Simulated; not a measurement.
Carrier properties of BAs (I-4m2)

Consider the following.

```yaml
crystal:
  lattice:
    - [0.00000, 2.37792, 2.41454]
    - [2.37792, 0.00000, 2.41454]
    - [2.37792, 2.37792, 0.00000]
  atoms:
    - { symbol: B, position: [0.00000, 0.00000, 0.00000] }
    - { symbol: As, position: [0.25000, 0.25000, 0.25000] }
```

These are PBE with spin-orbit coupling, rigid bands (plane waves, PAW) values and carry that method's errors. Condition of this run: uniaxial stress along [001] of -3.2 GPa (compression positive) (the target of the relaxation). Cell: cell and atoms relaxed with PBEsol, then loaded as said.

```json
{
  "band_gap": "1.01 eV",
  "electron conductivity mass (300 K, dilute)": "0.37 (x), 0.37 (y), 0.23 (z) mₑ",
  "hole conductivity mass (300 K, dilute)": "0.35 (x), 0.35 (y), 0.31 (z) mₑ",
  "effective density of states N_c (300 K)": "2.4e19 cm⁻³",
  "effective density of states N_v (300 K)": "5.1e18 cm⁻³",
  "density_of_states_mass_electrons": "0.96 mₑ",
  "density_of_states_mass_holes": "0.35 mₑ",
  "Seebeck coefficient, n-type 1e19 cm⁻³, 300 K": "-290 μV/K",
  "best n-type power factor at 300 K for τ = 10 fs (best axis; densities from 1e16 to 1e21 cm⁻³ tried, whether or not they can be reached)": "16.3 μW/(cm·K²) at 1e20 cm⁻³",
  "Seebeck coefficient, p-type 1e19 cm⁻³, 300 K": "220 μV/K",
  "best p-type power factor at 300 K for τ = 10 fs (best axis; densities from 1e16 to 1e21 cm⁻³ tried, whether or not they can be reached)": "7.9 μW/(cm·K²) at 3e20 cm⁻³"
}
```

Rigid bands; masses and Seebeck coefficients take one relaxation time τ for all states and one kind of carrier; polarons and phonon drag are left out. Geometry: cell and atoms relaxed with PBEsol.
